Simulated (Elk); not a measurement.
## Convergence study of the k-point mesh at a smearing width of 0.05 eV for Rh (Fm-3m, 1 atom in the cell)

```
CELL_PARAMETERS angstrom
      0.00000     1.90950     1.90950
      1.90950     0.00000     1.90950
      1.90950     1.90950     0.00000
ATOMIC_POSITIONS crystal
  Rh 0.00000 0.00000 0.00000
```

Computed with PBE, all-electron FP-LAPW, Elk's shipped species files, LAPW+lo basis in Elk.

Base settings: xctype = 20; rgkmax = 8; swidth = 0.00367493 Ha; ngridk = 15 15 15; gmaxvr = 14 1/bohr; nxoapwlo = 1; rmtscf = 0.92; maxscl = 100.

In this ladder: swidth = 0.00183747 Ha.

The second cell is the first with its lattice scaled by 0.98.

Only quantities that move along the ladder and can be compared are tabulated.

The starting cell has typed, rounded lattice constants, without a prior relaxation at this level. Its lattice was rescaled by up to half a per cent. Spin polarisation is off. Values depend on the basis (sphere radii, cutoffs, local orbitals), which need not be converged.

Steps (ngridk): 5 5 5; 6 6 6; 8 8 8; 9 9 9; 11 11 11; 13 13 13; 16 16 16; 20 20 20; 24 24 24; 29 29 29; 35 35 35.

**Question.** What is the coarsest ngridk that holds the free energy within 1 meV/atom of the last step, with all finer ones?

**Answer.** 16 16 16; the step before is off by 1.6 meV/atom.

**Question.** What is the coarsest ngridk that holds the energy of the compressed cell less the first within 2 meV/atom of the last step, with all finer ones?

**Answer.** 13 13 13; the step before is off by 3.0 meV/atom.

```tsv
ngridk	free energy less the last step's (meV/atom)	energy of the compressed cell less the first (meV/atom)
5 5 5	139.95	72.79
6 6 6	77.52	62.23
8 8 8	28.08	56.06
9 9 9	6.13	52.35
11 11 11	7.06	54.19
13 13 13	-1.56	50.92
16 16 16	-0.09	50.53
20 20 20	-0.63	50.96
24 24 24	-0.08	51.06
29 29 29	0.19	50.83
35 35 35	0.00	51.19
```

The energy difference between the two cells stays within 1 meV/atom of the last step's from 13 13 13 on, the total only from 16 16 16 on: much of the error is common to both cells and cancels.
